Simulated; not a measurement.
The parent structure is KTaO3 in the cubic perovskite structure (space group Pm-3m, No. 221; a = 3.9842 Å).

Now apply this change: full substitution O → C; the structure is relaxed again.

Levels (PAW, earlier PAW set): PBEsol (420 eV, spin-orbit coupling left out); PBEsol+SOC (420 eV, with spin-orbit coupling).

The geometry is relaxed with PBEsol.

```
Property          Result
---------------  -------
PBEsol pressure  0.0 GPa
```

With PBEsol+SOC at the same geometry, the pressure goes from zero to -0.2 GPa.

Single points use the geometry relaxed with PBEsol. The spin-orbit shifts are approximate. Whether these cells are dynamically stable was not tested. As relaxed here, KTaC3 is a hypothetical phase, not in the database extracts checked. The runs without spin-orbit coupling are not spin-polarised. KTaC3 has a high density of states at the Fermi level and may be magnetic at this level.
